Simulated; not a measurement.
# SnS₂ (P-3m1): band-edge transport data

```xyz
3
Lattice="3.6260 0.0000 0.0000 -1.8130 3.1402 0.0000 0.0000 0.0000 5.5735" Properties=species:S:1:pos:R:3 pbc="T T T"
Sn     0.0000     0.0000     0.0000
S      0.0000     2.0935     1.4738
S      1.8130     1.0467     4.0996
```

Level of theory: PBEsol+D3BJ with spin-orbit coupling, rigid bands (plane waves, PAW). Cell: cell and atoms relaxed with PBEsol+d3bj.

The band gap is 0.95 eV. The electron conductivity mass (300 K, dilute) is 0.34 (x), 0.34 (y), 0.33 (z) mₑ and the hole conductivity mass (300 K, dilute) comes out as 2.6 (x), 2.6 (y), 0.26 (z) mₑ. The effective density of states N_c (300 K) is 3.4e19 cm⁻³, the effective density of states N_v (300 K) is 1.2e20 cm⁻³ and the density-of-states mass, electrons comes out as 1.23 mₑ. The density-of-states mass, holes is 2.8 mₑ, the Seebeck coefficient, n-type 1e19 cm⁻³, 300 K is -322 μV/K and the best n-type power factor at 300 K for τ = 10 fs (best axis; densities from 1e16 to 1e21 cm⁻³ tried, whether or not they can be reached) is 16.9 μW/(cm·K²) at 1e20 cm⁻³. The Seebeck coefficient, p-type 1e19 cm⁻³, 300 K is 401 μV/K. The best p-type power factor at 300 K for τ = 10 fs (best axis; densities from 1e16 to 1e21 cm⁻³ tried, whether or not they can be reached) comes out as 33 μW/(cm·K²) at 1e20 cm⁻³.

Rigid bands; masses and Seebeck coefficients take one relaxation time τ for all states and one kind of carrier; polarons and phonon drag are left out. Geometry: cell and atoms relaxed with PBEsol+D3(BJ).

PBEsol with a dispersion correction tends to overbind, so the cell can be several per cent short, in bad cases over ten, which usually narrows a gap: SnS2 (P-3m1).
